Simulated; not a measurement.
**ZrVF₆ (space group Fm-3m, No. 225; ferromagnetic)**

```
ZrVF6
1.0
    0.00000     4.08051     4.08051
    4.08051     0.00000     4.08051
    4.08051     4.08051     0.00000
Zr V F
1 1 6
Direct
  0.00000   0.00000   0.00000
  0.50000   0.50000   0.50000
  0.75403   0.75403   0.24597
  0.24597   0.24597   0.75403
  0.24597   0.75403   0.75403
  0.75403   0.24597   0.24597
  0.75403   0.24597   0.75403
  0.24597   0.75403   0.24597
```

Calculations: DFT with PBEsol+U (U_eff on d states: V 3.25 eV), PAW potentials and a 420 eV plane-wave cutoff, scalar-relativistic without spin-orbit coupling. Settings: 7×7×7 k-points, 0.05 eV Fermi–Dirac smearing.

The volume per atom is 16.99 Å³. The density is 3.13 g/cm³, the band gap is 2.91 eV, indirect, X → Γ and the magnetic state is ferromagnetic. The total energy is -1478.117 eV/atom (σ→0; compares only within this code and set-up).

The magnetic state is the one reached from the starting moments; the real material's order can differ, and small cells can't hold many antiferromagnetic ones. Stability against distortions was not tested. A gap here joins edges of opposite spin (a spin-flip gap). The U values are a database's picks, fitted on other projectors than the ortho-atomic ones used here.
